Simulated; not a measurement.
BeSe under a change: Se vacancy, symmetric start

Take a 16-atom supercell of BeSe in the zinc blende structure (space group F-43m, No. 216; a = 5.178 Å) at its relaxed geometry as the base.

Perturbation: one Se atom is removed, atoms relaxed at fixed cell.

Calculations: PBE (PAW, no spin-orbit coupling). Γ-centred 4×4×4 mesh, Fermi–Dirac width 0.01 eV.

```csv
quantity,base,changed,shift
energy gained by relaxation,–,0.01 eV,–
largest displacement of a host atom from its site in the perfect cell,–,0.04 Å,–
mean distance from the defect site to its nearest host atoms,2.24 Å,2.21 Å,-0.036 Å
```

Final structure:

```xyz
15
Lattice="0.0000 5.1778 5.1778 5.1778 0.0000 5.1778 5.1778 5.1778 0.0000" Properties=species:S:1:pos:R:3 pbc="T T T"
Se     6.4722     6.4722     3.8809
Se     6.4722     3.8809     6.4722
Se     9.0636     6.4722     6.4722
Se     3.8809     6.4722     6.4722
Se     6.4722     9.0636     6.4722
Se     6.4722     6.4722     9.0636
Se     9.0611     9.0611     9.0611
Be     0.0007     0.0007     0.0007
Be     2.5882     2.5882     0.0007
Be     2.5882     0.0007     2.5882
Be     5.1571     2.6095     2.6095
Be     0.0007     2.5882     2.5882
Be     2.6095     5.1571     2.6095
Be     2.6095     2.6095     5.1571
Be     5.1571     5.1571     5.1571
```

The cell is small, so the values are those of an ordered compound at a high defect concentration; dilute-limit values will differ. The defect started on the symmetric site and kept its symmetry, so it may sit on a saddle. Starting moments died away, wholly or in part, for Se vacancy; another magnetic solution may exist. The defect cell is spin-polarised and ends with 0.0 μB.
